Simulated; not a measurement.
## Cubic perovskite RbZnF3: bulk modulus B0 by level of theory

No measured value is used here.

Q: Put these levels in order of the bulk modulus B0 that they give for cubic perovskite RbZnF3, smallest first: LDA, PBE, PBEsol, r²SCAN.

A: PBE (67.9 GPa), PBEsol (78.8 GPa), r²SCAN (83.3 GPa), LDA (94.9 GPa)

Unless a cell is named, each level is at its own relaxed cell (LDA 13.07, PBE 14.69, PBEsol 13.84, r²SCAN 13.85 Å³/atom).

Each level is taken at its own relaxed cell. Cutoffs differ between the levels. The program's density-functional and Hartree–Fock values are scalar-relativistic unless marked +SOC, with PAW data made under PBE.
